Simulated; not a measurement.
Results of LDA (plane waves, PAW) for MgSe (F-43m, No. 216, 2 atoms in the cell; start mp-13031; a measured phase of this formula has another space group).

Settings: plane-wave cutoff 520 eV, 10×10×10 k mesh, Fermi–Dirac smearing 0.01 eV, scalar-relativistic PAW data made under PBE.

Cell (relaxed at this level):

```yaml
crystal:
  lattice:
    - [0.00000, 2.93565, 2.93565]
    - [2.93565, 0.00000, 2.93565]
    - [2.93565, 2.93565, 0.00000]
  atoms:
    - { symbol: Mg, position: [0.00000, 0.00000, 0.00000] }
    - { symbol: Se, position: [0.75000, 0.75000, 0.75000] }
```

Task: Predict the band gap and bulk modulus B0.

Result: 
- band gap = 2.55 eV (on the SCF k mesh)
- bulk modulus B0 = 51.0 GPa

Note: the relaxation could not lower the start's symmetry, so the cell can be a saddle point above a distorted one; the bulk modulus is −V dP/dV from two relaxed cells at ±2 % in volume.

Spin–orbit coupling is not included.

Computed values are for the static lattice.

A start named mp-… is a Materials Project structure, which need not be a measured phase.
